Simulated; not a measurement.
We consider antifluorite Na2O, described by LDA (plane waves, PAW).

Settings: plane-wave cutoff 520 eV, 10×10×10 k mesh, Fermi–Dirac smearing 0.01 eV, scalar-relativistic PAW data made under PBE.

Equation-of-state points:

```json
[
 {"V (Å³/atom)": "12.367", "E − E_lowest (meV/atom)": "9.47", "P (GPa)": "4.06"},
 {"V (Å³/atom)": "12.630", "E − E_lowest (meV/atom)": "4.06", "P (GPa)": "2.56"},
 {"V (Å³/atom)": "12.893", "E − E_lowest (meV/atom)": "0.98", "P (GPa)": "1.21"},
 {"V (Å³/atom)": "13.157", "E − E_lowest (meV/atom)": "0.00", "P (GPa)": "0.01"},
 {"V (Å³/atom)": "13.420", "E − E_lowest (meV/atom)": "0.89", "P (GPa)": "-1.08"},
 {"V (Å³/atom)": "13.683", "E − E_lowest (meV/atom)": "3.48", "P (GPa)": "-2.05"},
 {"V (Å³/atom)": "13.946", "E − E_lowest (meV/atom)": "7.57", "P (GPa)": "-2.92"}
]
```

Fit the third-order Birch–Murnaghan equation and give B0 and B′.

V0 = 13.158 Å³/atom, B0 = 57.1 GPa, B′ = 4.4 (fit to the energies at full precision).

Measured, for comparison: equilibrium volume per atom 14.25 Å³/atom (room temperature, no zero-point or thermal correction; as tabulated in Shukla et al. (1998), arXiv:cond-mat/9803380). Computed less measured: equilibrium volume per atom -7.6 %.
